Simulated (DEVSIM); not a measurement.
System: TiN/SiO2/p-Si capacitor, at 300 K.

Layer 1 from the left is SiO2, thickness (nm) 11.0. Layer 2 from the left is Si, thickness (nm) 910, Na (cm⁻³) 4e16.

Metal gate on the left, work function 4.7 eV. Fixed charge at the semiconductor interface 1.3e10 cm⁻² (in units of +e); no interface traps.

This is a model device: material constants are rounded textbook-type values typed into the input, and sizes, dopings and lifetimes were drawn at random. Values at 300 K.

SiO2: gap (eV) 9, affinity (eV) 0.9, permittivity 3.9. Si: gap (eV) 1.124, affinity (eV) 4.05, permittivity 11.7, Nc (cm⁻³) 2.86e19, Nv (cm⁻³) 3.1e19.

DEVSIM, 1D Poisson equation in equilibrium, Boltzmann statistics, complete ionisation; no quantum confinement or tunnelling. Metal contacts follow the ideal Schottky-Mott rule: no Fermi-level pinning, no interface dipoles.

What does the simulation give for the minimum of the low-frequency capacitance?

minimum of the low-frequency capacitance 0.0603 μF/cm².
